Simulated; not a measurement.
Consider As in the A7 type structure (space group R-3m, No. 166; a = 3.7591 Å, c = 10.7349 Å (hexagonal axes); layered).

Method: r2SCAN+rVV10 (plane waves to 500 eV, PAW, no SOC), earlier PAW set.

One change was made to it. Results:

```json
[
 {"quantity": "density", "base": "5.68 g/cm³", "after": "10.65 g/cm³"},
 {"quantity": "shortest interatomic distance", "base": "2.516 Å", "after": "3.210 Å"},
 {"quantity": "band gap", "base": "zero", "after": "zero"}
]
```

**Question.** What was done to the base?
A. As → Ge
B. As → Bi
C. As → Pb

**Answer.** C, As → Pb. For comparison, the density in the other runs: As → Bi gives 9.78 g/cm³; As → Ge gives 6.33 g/cm³.

With Bi present, leaving out spin-orbit coupling can change the band edges. Stability against distortions was not tested. As relaxed here, Ge is a hypothetical phase, not in the database extracts checked. Pb and Ge (to Pm-3m) changed shape or symmetry markedly on relaxing and may have left the parent's structure type. This is not the structure that Pb has at room temperature and ambient pressure.

The program is an electronic-structure code.
